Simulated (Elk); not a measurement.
## A self-consistent single point of Os3W (P6_3/mmc, 8 atoms in the cell) with Elk

Method: PBEsol, all-electron FP-LAPW, Elk's shipped species files, default APW+lo basis run with Elk.

Input:

```
tasks
  0

xctype
  22

rmtscf
  0.86

swidth
  0.00367493

maxscl
  100

avec
   10.4474071075    0.0000001077    0.0000000000
   -5.2237036470    9.0477199049    0.0000000000
    0.0000000000    0.0000000000    8.3092958453

atoms
  2
  'Os.in'
  6
  0.1663710000  0.3327410000  0.2500000000    0.0 0.0 0.0
  0.8336310000  0.6672610000  0.7500000000    0.0 0.0 0.0
  0.8336310000  0.1663710000  0.7500000000    0.0 0.0 0.0
  0.1663710000  0.8336310000  0.2500000000    0.0 0.0 0.0
  0.6672610000  0.8336310000  0.2500000000    0.0 0.0 0.0
  0.3327410000  0.1663710000  0.7500000000    0.0 0.0 0.0
  'W.in'
  2
  0.3333333333  0.6666666667  0.7500000000    0.0 0.0 0.0
  0.6666666667  0.3333333333  0.2500000000    0.0 0.0 0.0

ngridk
  4 4 5
```

Output (repeated stretches shortened):

```
│ Elk code version 10.2.4 │

All units are atomic (Hartree, Bohr, etc.)

│ Ground-state run starting from atomic densities │

Lattice vectors :
   10.44740711      0.1077000000E-06   0.000000000
  -5.223703647       9.047719905       0.000000000
   0.000000000       0.000000000       8.309295845

Unit cell volume      :    785.4379663
Brillouin zone volume :   0.3158113359

Muffin-tin inner radius fraction :   0.1000000000E-01

Nuclei treated as point charges

Species :    1 (Os)
 parameters loaded from : Os.in
 name : osmium
 nuclear charge    :   -76.00000000
 electronic charge :    76.00000000
 atomic mass :    346768.0765
 muffin-tin radius :    2.408000000
 number of radial points in muffin-tin :    697
 atomic positions (lattice), magnetic fields (Cartesian) :
   1 :   0.83303767  0.66607433  0.50000000    0.00000000  0.00000000  0.00000000
   2 :   0.50029767  0.00059433  0.00000000    0.00000000  0.00000000  0.00000000
   3 :   0.50029767  0.49970433  0.00000000    0.00000000  0.00000000  0.00000000
   4 :   0.83303767  0.16696433  0.50000000    0.00000000  0.00000000  0.00000000
   5 :   0.33392767  0.16696433  0.50000000    0.00000000  0.00000000  0.00000000
   6 :   0.99940767  0.49970433  0.00000000    0.00000000  0.00000000  0.00000000

Species :    2 (W)
 parameters loaded from : W.in
 name : tungsten
 nuclear charge    :   -74.00000000
 electronic charge :    74.00000000
 atomic mass :    335119.8190
 muffin-tin radius :    2.408000000
 number of radial points in muffin-tin :    697
 atomic positions (lattice), magnetic fields (Cartesian) :
   1 :   0.00000000  0.00000000  0.00000000    0.00000000  0.00000000  0.00000000
   2 :   0.33333333  0.66666667  0.50000000    0.00000000  0.00000000  0.00000000

Total number of atoms per unit cell :    8

Spin treatment :
 spin-unpolarised

Number of Bravais lattice symmetries :   24
Number of crystal symmetries         :    8
   [... lines left out ...]
Maximum |G| for potential and density :    12.00000000
 potential will be trimmed for |G| > 2 gkmax
Constant for pseudocharge density :    7
Radial integration step length :    4

G-vector grid sizes :     40    40    32
Number of G-vectors :    22867

Maximum angular momentum used for
 APW functions                      :    8
 outer part of muffin-tin           :    6
 inner part of muffin-tin           :    1

Total nuclear charge    :   -604.0000000
Total core charge       :    368.0000000
Total valence charge    :    236.0000000
Total excess charge     :    0.000000000
Total electronic charge :    604.0000000

Effective Wigner radius, rₛ :   0.6771145001

Number of empty states         :   32
Total number of valence states :  150
Total number of core states    :  368

Total number of local-orbitals :  256

Exchange-correlation functional :     22     0     0
 PBEsol, Phys. Rev. Lett. 100, 136406 (2008)
 gradient requirement :    1
 generalised gradient approximation (GGA)

Smearing type :    3
 Fermi-Dirac
Smearing width :   0.3674930000E-02
Effective electronic temperature (K) :    1160.451112

Mixing type :    3
 Broyden mixing, J. Phys. A: Math. Gen. 17, L317 (1984)

Kohn-Sham potential initialised from atomic data
│ Self-consistent loop started │
│ Loop number : 1 │
 total energy                :     -135970.260712
│ Loop number : 2 │
 total energy                :     -135972.368773
RMS change in Kohn-Sham potential (target) :   0.1954340954     (  0.1000000000E-05)
Absolute change in total energy (target)   :    2.108060463     (  0.1000000000E-03)
│ Loop number : 3 │
 total energy                :     -135977.592697
RMS change in Kohn-Sham potential (target) :   0.1775020178     (  0.1000000000E-05)
Absolute change in total energy (target)   :    5.750939098     (  0.1000000000E-03)
│ Loop number : 4 │
 total energy                :     -135980.019764
RMS change in Kohn-Sham potential (target) :   0.1647885549     (  0.1000000000E-05)
Absolute change in total energy (target)   :    3.864801890     (  0.1000000000E-03)
│ Loop number : 5 │
 total energy                :     -135981.471920
RMS change in Kohn-Sham potential (target) :   0.1333149723     (  0.1000000000E-05)
Absolute change in total energy (target)   :    2.418356413     (  0.1000000000E-03)
   [... lines left out ...]
Absolute change in total energy (target)   :   0.1357946117E-01 (  0.1000000000E-03)
│ Loop number : 14 │
 total energy                :     -135985.501757
RMS change in Kohn-Sham potential (target) :   0.5707751265E-05 (  0.1000000000E-05)
Absolute change in total energy (target)   :   0.2513592364E-02 (  0.1000000000E-03)
│ Loop number : 15 │
 total energy                :     -135985.501664
RMS change in Kohn-Sham potential (target) :   0.4475312331E-05 (  0.1000000000E-05)
Absolute change in total energy (target)   :   0.7222473796E-03 (  0.1000000000E-03)
│ Loop number : 16 │
 total energy                :     -135985.501994
RMS change in Kohn-Sham potential (target) :   0.4906833543E-06 (  0.1000000000E-05)
Absolute change in total energy (target)   :   0.1503122621E-03 (  0.1000000000E-03)
│ Loop number : 17 │
 total energy                :     -135985.501971
RMS change in Kohn-Sham potential (target) :   0.1989604648E-06 (  0.1000000000E-05)
Absolute change in total energy (target)   :   0.1404885552E-04 (  0.1000000000E-03)
Convergence targets achieved

│ Loop number : 18 │

Energies :
 Fermi                       :     0.541167327764
 sum of eigenvalues          :     -83274.7054276
 electron kinetic            :      154079.971717
 core electron kinetic       :      148298.766278
 Coulomb                     :     -287406.613935
 Coulomb potential           :     -233853.248980
 nuclear-nuclear             :     -11180.6932682
 electron-nuclear            :     -318598.592353
 Hartree                     :      42372.6716864
 Madelung                    :     -170479.989445
 xc potential                :     -3501.42816488
 exchange                    :     -2617.64168952
 correlation                 :     -41.2099032487
 electron entropic           :    -0.813321309927E-02
 total energy                :     -135985.501943

Density of states at Fermi energy :    187.5276207
 (states/Hartree/unit cell)

Estimated indirect band gap :   0.1519082635E-02
 from k-point     15 to k-point     12
Estimated direct band gap   :   0.3368669397E-02
 at k-point     13

Charges :
 core                        :    368.0000000
 valence                     :    236.0000000
 interstitial                :    16.29590787
 muffin-tins (core leakage)
  species :    1 (Os)
   atom    1                 :    74.04693272     (  0.6102814609E-06)
   atom    2                 :    74.04481936     (  0.6100745580E-06)
   atom    3                 :    74.04693272     (  0.6100745580E-06)
   atom    4                 :    74.04693272     (  0.6100745580E-06)
   atom    5                 :    74.04481936     (  0.6100745580E-06)
   atom    6                 :    74.04693272     (  0.6102814609E-06)
  species :    2 (W)
   atom    1                 :    71.71336126     (  0.2107436003E-05)
   atom    2                 :    71.71336126     (  0.2107436003E-05)
 total in muffin-tins        :    587.7040921
 total calculated charge     :    603.9874120
 total charge                :    604.0000000
 error                       :   0.1258795571E-01

│ Self-consistent loop stopped │
```

The run converged in 18 iterations. The count includes the last loop, which Elk runs after its targets are met.

The starting cell comes from a database of computed structures (which also holds hypothetical and non-ambient phases and stackings), without a prior relaxation at this level. Spin-orbit coupling is off. Spin polarisation is off. Values depend on the basis (sphere radii, cutoffs, local orbitals), which need not be converged. The log's line on a gap gives a spacing of levels on this mesh, which the program prints for metals too.
